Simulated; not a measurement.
GaAs under load (space group R3m), r2SCAN with spin-orbit coupling, rigid bands. Condition of this run: biaxial stress in (111) of -1.2 GPa (compression positive) (the target of the relaxation). Band gap 0.76 eV, N_c = 2.83e17 cm⁻³ and N_v = 5.53e18 cm⁻³ at 300 K, conductivity masses, averaged over directions, of 0.0546 mₑ (electrons) and 0.331 mₑ (holes). Take k_BT = 0.02585 eV.

Task: A film of it is 8 nm thick. Estimate the confinement energies in an infinite well.

Result: ħ²π²/(2m t²) = 0.376 eV·nm²/(m/mₑ × t²) gives 108 meV for electrons and 17.8 meV for holes, so the gap would widen to about 0.89 eV. Finite barriers and nonparabolic bands lower this. The well needs the mass along the film's normal, and under this load the holes' mass depends strongly on direction, so their energy from the average is only rough.

Task: Find the intrinsic carrier density and the intrinsic Fermi level.

Result: n_i = √(N_c N_v) exp(−E_g/2k_BT) = 1.25e18 × exp(−14.70) = 5.2e11 cm⁻³. The level lies (k_BT/2) ln(N_v/N_c) = 38 meV from mid-gap (positive towards the conduction band). Each 0.1 eV added to the gap lowers n_i by a factor of 6.9.

Task: What thermal injection velocity √(2k_BT/πm) limits a ballistic channel?

Result: 2.30e7 cm/s for electrons and 9.35e6 cm/s for holes, a ratio of √(m_h/m_e) = 2.46, for dilute carriers.

Rigid bands with the computed gap; masses take one relaxation time for all states. Geometry: cell and atoms relaxed with PBEsol.
